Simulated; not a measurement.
# How far PBE and r2SCAN part for Al, biaxial strain −4.97 %, plane normal [111], relaxed out of plane

The parent structure is Al in the fcc (Cu type) structure (space group Fm-3m, No. 225; a = 4.0412 Å; relaxed with 0.1 eV smearing). Axes: x, y, z lie along the cube axes.

(Cell as relaxed with PBE.)

Levels (PAW): PBE (420 eV, scalar-relativistic without spin-orbit coupling); r2SCAN (500 eV, spin-orbit coupling left out).

Each level relaxes its own structure.

| base | PBE | r2SCAN |
|---|---|---|
| volume per atom | 16.50 Å³ | 15.92 Å³ |
| lattice parameter a | 4.041 Å | 3.994 Å |
| band gap | zero | zero |

One thing is altered: biaxial strain −4.97 %, plane normal [111], relaxed out of plane (Cartesian); in-plane vectors clamped, the third vector and the atoms free.

```csv
quantity,PBE,r2SCAN
energy relative to the base (free energy F),+41 meV/atom,+52 meV/atom
ratio −ε⊥/ε∥,0.90,0.78
mean in-plane stress (compression positive),+9.5 GPa,+12.2 GPa
shortest interatomic distance,2.716 Å,2.684 Å
```

PBE's energy relative to the base lies 11 meV/atom below r2SCAN's; PBE's ratio −ε⊥/ε∥ lies 0.12 above r2SCAN's; PBE's in-plane stress lies 2.7 GPa below r2SCAN's; PBE's shortest interatomic distance lies 0.032 Å above r2SCAN's (1.2 %). Neither level is exact; r2SCAN is the comparison here, not a measurement.

Whether these cells are dynamically stable was not tested.
